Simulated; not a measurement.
Start of a relaxation of (BaTiO3)3/(CaTiO3)6 cubic perovskite (001) superlattice on BaTiO3 (BaTiO3 and CaTiO3 held in this type, which need not be the stable form; untilted and non-polar, as the cell's symmetry holds it, where a distortion can lie lower):

```xyz
45
Lattice="4.0193 0.0000 0.0000 0.0000 4.0193 0.0000 0.0000 0.0000 34.6514" Properties=species:S:1:pos:R:3 pbc="T T T"
Ba     0.0000     0.0000     0.0000
O      2.0096     2.0096     0.0000
Ti     2.0096     2.0096     2.0097
O      2.0096     0.0000     2.0097
O      0.0000     2.0096     2.0097
Ba     0.0000     0.0000     4.0193
O      2.0096     2.0096     4.0193
Ti     2.0096     2.0096     6.0289
O      2.0096     0.0000     6.0289
O      0.0000     2.0096     6.0289
Ba     0.0000     0.0000     8.0386
O      2.0096     2.0096     8.0386
Ti     2.0096     2.0096    10.0482
O      2.0096     0.0000    10.0482
O      0.0000     2.0096    10.0482
Ca     0.0000     0.0000    11.9310
O      2.0096     2.0096    11.9310
Ti     2.0096     2.0096    13.8138
O      2.0096     0.0000    13.8138
O      0.0000     2.0096    13.8138
Ca     0.0000     0.0000    15.6966
O      2.0096     2.0096    15.6966
Ti     2.0096     2.0096    17.5794
O      2.0096     0.0000    17.5794
O      0.0000     2.0096    17.5794
Ca     0.0000     0.0000    19.4622
O      2.0096     2.0096    19.4622
Ti     2.0096     2.0096    21.3450
O      2.0096     0.0000    21.3450
O      0.0000     2.0096    21.3450
Ca     0.0000     0.0000    23.2278
O      2.0096     2.0096    23.2278
Ti     2.0096     2.0096    25.1106
O      2.0096     0.0000    25.1106
O      0.0000     2.0096    25.1106
Ca     0.0000     0.0000    26.9934
O      2.0096     2.0096    26.9934
Ti     2.0096     2.0096    28.8762
O      2.0096     0.0000    28.8762
O      0.0000     2.0096    28.8762
Ca     0.0000     0.0000    30.7590
O      2.0096     2.0096    30.7590
Ti     2.0096     2.0096    32.6418
O      2.0096     0.0000    32.6418
O      0.0000     2.0096    32.6418
```

Level of theory: PBE (plane waves to 420 eV, PAW). Scalar-relativistic, without spin–orbit coupling; the runs are not spin-polarised. Its k-point mesh 6×6×1, Fermi–Dirac width 0.01 eV.

Held fixed: cell quantities a, b, angles; free forces relaxed under 0.02 eV/Å.

Q: What does it relax into, and how much energy is released?

A: The energy falls by 0.097 eV, and the end has space group P4/mmm, which the start had and the run cannot lower.

```xyz
45
Lattice="4.0193 0.0000 0.0000 0.0000 4.0193 0.0000 0.0000 0.0000 34.8991" Properties=species:S:1:pos:R:3 pbc="T T T"
Ba     0.0000     0.0000     0.0245
O      2.0096     2.0096     0.0348
Ti     2.0096     2.0096     2.0368
O      2.0096     0.0000     2.0353
O      0.0000     2.0096     2.0353
Ba     0.0000     0.0000     4.0480
O      2.0096     2.0096     4.0480
Ti     2.0096     2.0096     6.0592
O      2.0096     0.0000     6.0607
O      0.0000     2.0096     6.0607
Ba     0.0000     0.0000     8.0715
O      2.0096     2.0096     8.0612
Ti     2.0096     2.0096    10.0832
O      2.0096     0.0000    10.1299
O      0.0000     2.0096    10.1299
Ca     0.0000     0.0000    11.9617
O      2.0096     2.0096    11.9712
Ti     2.0096     2.0096    13.8814
O      2.0096     0.0000    13.8807
O      0.0000     2.0096    13.8807
Ca     0.0000     0.0000    15.7749
O      2.0096     2.0096    15.7818
Ti     2.0096     2.0096    17.6888
O      2.0096     0.0000    17.6881
O      0.0000     2.0096    17.6881
Ca     0.0000     0.0000    19.5903
O      2.0096     2.0096    19.5923
Ti     2.0096     2.0096    21.4975
O      2.0096     0.0000    21.4975
O      0.0000     2.0096    21.4975
Ca     0.0000     0.0000    23.4047
O      2.0096     2.0096    23.4027
Ti     2.0096     2.0096    25.3062
O      2.0096     0.0000    25.3069
O      0.0000     2.0096    25.3069
Ca     0.0000     0.0000    27.2202
O      2.0096     2.0096    27.2133
Ti     2.0096     2.0096    29.1137
O      2.0096     0.0000    29.1144
O      0.0000     2.0096    29.1144
Ca     0.0000     0.0000    31.0333
O      2.0096     2.0096    31.0238
Ti     2.0096     2.0096    32.9119
O      2.0096     0.0000    32.8652
O      0.0000     2.0096    32.8652
```
